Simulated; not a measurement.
Element substitutions in MgS

The reference is MgS in the rock salt structure (space group Fm-3m, No. 225; a = 5.182 Å).

Each row replaces one element on all its sites; cell and atoms are relaxed.

Level of theory: PBEsol, PAW, cutoff 420 eV, scalar-relativistic without spin-orbit coupling.

```json
[
 {"change": "base", "band gap": "2.73 eV", "lattice parameter a": "5.182 Å"},
 {"change": "S → Mo", "band gap": "zero", "lattice parameter a": "5.237 Å"},
 {"change": "S → Se", "band gap": "?", "lattice parameter a": "?"},
 {"change": "S → Cl", "band gap": "zero", "lattice parameter a": "5.780 Å"}
]
```

Question: Complete the table.

Answer: 
- S → Se, band gap: 1.78 eV
- S → Se, lattice parameter a: 5.450 Å

No phonon test of stability was made. As relaxed here, MgMo and MgCl are hypothetical phases, not in the database extracts checked. All final runs are without spin polarisation. An odd electron count without spin: MgCl. MgMo has a high density of states at the Fermi level and may be magnetic at this level.
